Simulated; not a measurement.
A run: NiBi3; plane-wave PAW DFT at the PBEsol level (420 eV), scalar-relativistic without spin-orbit coupling.

Input:

Input:
```yaml
crystal:
  lattice:
    - [8.8137660247, 0, 0]
    - [0, 4.0867740396, 0]
    - [0, 0, 11.3032934235]
  atoms:
    - { symbol: Ni, position: [0.0886948739, 0.25, 0.4812070839] }
    - { symbol: Ni, position: [0.9113051261, 0.75, 0.5187929161] }
    - { symbol: Ni, position: [0.4113051261, 0.75, 0.9812070839] }
    - { symbol: Ni, position: [0.5886948739, 0.25, 0.0187929161] }
    - { symbol: Bi, position: [0.2011704604, 0.75, 0.6107487737] }
    - { symbol: Bi, position: [0.7988295396, 0.25, 0.3892512263] }
    - { symbol: Bi, position: [0.2988295396, 0.25, 0.1107487737] }
    - { symbol: Bi, position: [0.7011704604, 0.75, 0.8892512263] }
    - { symbol: Bi, position: [0.1181790737, 0.75, 0.9090638895] }
    - { symbol: Bi, position: [0.8818209263, 0.25, 0.0909361105] }
    - { symbol: Bi, position: [0.3818209263, 0.25, 0.4090638895] }
    - { symbol: Bi, position: [0.6181790737, 0.75, 0.5909361105] }
    - { symbol: Bi, position: [0.4092401519, 0.25, 0.8209494602] }
    - { symbol: Bi, position: [0.5907598481, 0.75, 0.1790505398] }
    - { symbol: Bi, position: [0.0907598481, 0.75, 0.3209494602] }
    - { symbol: Bi, position: [0.9092401519, 0.25, 0.6790505398] }
basis: { ecutwfc: 420, ecutrho_ratio: 4, xc_grid: 2, fft_grid_basis: typed }
kpoints: { mp_grid: { grid: [5, 9, 4] } }
hamiltonian:
  xc: pbesol
  dispersion: none
  pseudopotentials: { kind: paw }
scf: { occupations: { method: fermi_dirac, width: 0.05 }, convergence: { dr2_threshold: 0.0000000016 } }
output: { forces: true, stress: true }
```

Output (explanatory and most iteration lines left out):

```
Pseudopotential: Ni, paw, valence charge 18
Pseudopotential: Bi, paw, valence charge 15
Crystal: 16 atoms, lattice volume = 407.143 Å³
Basis set: ecut = 420 eV, 7933 PW (Γ), exchange–correlation on 120×60×160 points (8 copies of the dense FFT grid, shifted against one another)
Bands: 142, of which v1, the nominal top of the filled ones, is band 126 counted from 1 (125 counted from 0)
Symmetry: 8 space group operations
Space group: Pnma (ITA 62), of the structure as read, at distance tolerance 7.4e-5 Å
k-points: 45 of 180
Functional: x = pbesol(κ = 0.804, μ = 0.12345679012345678), c = pbesol(β = 0.046)
SCF iter   1: F=—  HF=-170124.928794 eV  |F-HF|=—  |Δ(HF+E_count)|=         —  Δρ=1.36e-2  dr2=5.77e-1  ethr=1.77e-3  ⟨swp⟩=6.0  Hψ=23807  notcnv=0  defer=16
SCF iter   2: F=—  HF=-170124.889862 eV  |F-HF|=—  |Δ(HF+E_count)|=   3.89e-2  Δρ=3.81e-3  dr2=5.64e-2  ethr=2.29e-4  ⟨swp⟩=2.0  Hψ=8088  notcnv=0  defer=142
SCF 1 converged in 10 iterations: F = -170124.885564 eV  dr2 = 2.03e-10
SCF converged after 10 iterations
Free energy (F): -170124.885564 eV
Internal energy: -170124.810165 eV  (E = F + TS)
E sigma→0 (E₀):  -170124.847864 eV
Entropy (-TS):   -0.075399 eV (-4.712 meV/atom)
Fermi energy:    12.763820 eV
--- Forces (eV/Å), atoms counted from 1 ---
  atom   1  Ni    -0.00073644     0.00000000    -0.00077968
  atom   2  Ni     0.00073644     0.00000000     0.00077968
  atom   3  Ni     0.00073644     0.00000000    -0.00077968
  atom   4  Ni    -0.00073644     0.00000000     0.00077968
  atom   5  Bi    -0.00064302     0.00000000    -0.00156869
  atom   6  Bi     0.00064302     0.00000000     0.00156869
  atom   7  Bi     0.00064302     0.00000000    -0.00156869
  atom   8  Bi    -0.00064302     0.00000000     0.00156869
  atom   9  Bi     0.00036997     0.00000000    -0.00180918
  atom  10  Bi    -0.00036997     0.00000000     0.00180918
  atom  11  Bi    -0.00036997     0.00000000    -0.00180918
  atom  12  Bi     0.00036997     0.00000000     0.00180918
  atom  13  Bi     0.00006078    -0.00000000     0.00297285
  atom  14  Bi    -0.00006078    -0.00000000    -0.00297285
  atom  15  Bi    -0.00006078    -0.00000000     0.00297285
  atom  16  Bi     0.00006078    -0.00000000    -0.00297285
--- Stress (GPa, compression-positive) ---
       -0.005433       0.000000       0.000000
        0.000000      -0.007371       0.000000
        0.000000       0.000000      -0.007129
  P = ⅓ Tr σ = -0.0066 GPa (-0.066 kbar)
```

Whether these cells are dynamically stable was not tested. Starting moments died away, wholly or in part, for the base; another magnetic solution may exist. All final runs are without spin polarisation. The cell is NiBi3 (space group Pnma, No. 62; non-magnetic; a cell from a computed database, its experimental status unchecked; made of chains). No dispersion term is included in the PBEsol runs.
